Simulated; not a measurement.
PBE against PBEsol: KMgF3, pressure 1.5 GPa

Consider KMgF3 in the cubic perovskite structure (space group Pm-3m, No. 221; a = 4.054 Å).

(Cell as relaxed with PBE.)

Levels (PAW): PBE (420 eV, without spin-orbit coupling); PBEsol (420 eV, no spin-orbit coupling).

Each level relaxes its own structure.

```csv
base,PBE,PBEsol
volume per atom,13.33 Å³,12.72 Å³
lattice parameter a,7.661 bohr,7.542 bohr
band gap,6.96 eV,7.12 eV
```

Perturbation: cell and atoms relaxed at a pressure of 1.5 GPa.

```csv
quantity,PBE,PBEsol
volume per atom,13.04 Å³,?
electron mass,0.52 mₑ (at Γ),?
shift of the gap caused by the change,+0.16 eV,?
smallest direct gap,7.44 eV,?
```

Question: Predict the PBEsol column.

Answer: 
- volume per atom, PBEsol: 12.47 Å³
- electron mass, PBEsol: 0.51 mₑ (at Γ)
- shift of the gap caused by the change, PBEsol: +0.15 eV
- smallest direct gap, PBEsol: 7.58 eV

PBE's volume per atom lies 0.576 Å³ above PBEsol's (4.6 %); PBE's smallest direct gap lies 0.149 eV below PBEsol's. Neither level is exact; PBEsol is the comparison here, not a measurement.

Load acts through the strain it causes; cell and atoms are relaxed under it. Effective masses come from finite differences of ±0.01 Å⁻¹. Whether these cells are dynamically stable was not tested.
